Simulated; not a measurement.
Mg on the 1x1 (100) surface of rock-salt TaC (cut with top plane C + Ta), one in a 2x1 cell, started at the site 'top Ta'

Host crystal: rock-salt TaC, a metal or without a clear band gap (PBE).

Level of theory: PBE (plane waves to 420 eV, PAW).

Model: 17-atom slab, 6.8 Å thick at the start under the adsorbate (thin: gaps and levels are the slab's own), 5x10x1 mesh, Fermi-Dirac 0.1 eV, dipole correction, 8 atoms held, the rest relaxed; start symmetry kept, larger cells not searched; no spin, no spin-orbit, no U, no dispersion correction. At the end it is bonded to Ta. In PBE this state lies 0.79 eV over the lowest of the starts that converged ('bridge C-Ta (span 2.2 Å)').

| Property | Result |
|---|---|
| adsorption energy against an atom of hcp Mg | 0.79 eV |
| work function of the top face | 3.31 eV |
| change of the work function | -0.20 eV |
| change of the step from the bottom to the top vacuum level, against the clean slab | -0.22 eV |
| energy released by relaxation | 0.012 eV |
| height of the binding atom over the mean of the host atoms within 0.3 Å of the top one | 3.024 Å |
| nearest host atoms of the binding atom | Ta at 3.10 Å, C at 3.69 Å, C at 3.69 Å |
| largest move of a host atom | 0.03 Å |
| cost | around 2.9 core-minutes (rough) |

A negative adsorption energy means that the adsorbate is more stable on the surface than in its reference.
